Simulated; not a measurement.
Surface energy of the (311) surface of germanium in its 1x1 cell, relaxed from an ideal cut (the real face may reconstruct), outermost plane spacing 0.43 Å in the ideal cut (one of several cuts of this face), worked from total energies, which count from the potentials' own zero.

Level of theory: PBE (plane waves to 420 eV, PAW).

Model: 14-atom slab, 10.9 Å thick at the start, 7x4x1 mesh, Fermi-Dirac 0.025 eV, dipole correction, all atoms relaxed; held to the part of the start's symmetry that mesh and held atoms allow; no spin (no spin-polarised run to compare, though such a face may carry moments), no spin-orbit, no U. The slab shows no gap over 0.04 eV on its mesh.

| quantity | value |
|---|---|
| slab, Ge14 | -60126.0691 eV |
| bulk cell, Ge2, on the slab's in-plane mesh | -8589.9625 eV |
| area of one face | 27.509 Å² |

### Question
What surface energy follows, as the mean over the slab's two faces?

### Answer
the slab holds N = 7 bulk cells, so E(slab) − N·E(bulk) = 3.668 eV. Divided by 2A = 55.02 Å² this is 66.7 meV/Å², and with 1 eV/Å² = 16.02 J/m², γ = 1.07 J/m².
